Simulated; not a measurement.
K, response to strain

Take K in the bcc (W type) structure (space group Im-3m, No. 229; a = 5.2146 Å; relaxed with 0.1 eV smearing) as the base. Axes: x, y, z lie along the cube axes.

Strains are applied to the cell and any free atomic positions relax; under biaxial strain the out-of-plane vector relaxes too.

All numbers come from PBEsol, spin-orbit coupling left out.

Candidates:
(a) biaxial strain −3.00 %, plane normal [001], relaxed out of plane
(b) biaxial strain −2.00 %, plane normal [001], relaxed out of plane
(c) biaxial strain +0.50 %, plane normal [001], relaxed out of plane

Problem. Order them by out-of-plane strain, lowest first.

Solution. (c) biaxial strain +0.50 %, plane normal [001], relaxed out of plane (-0.59 %), (b) biaxial strain −2.00 %, plane normal [001], relaxed out of plane (+3.99 %), (a) biaxial strain −3.00 %, plane normal [001], relaxed out of plane (+6.19 %)

Whether these cells are dynamically stable was not tested.
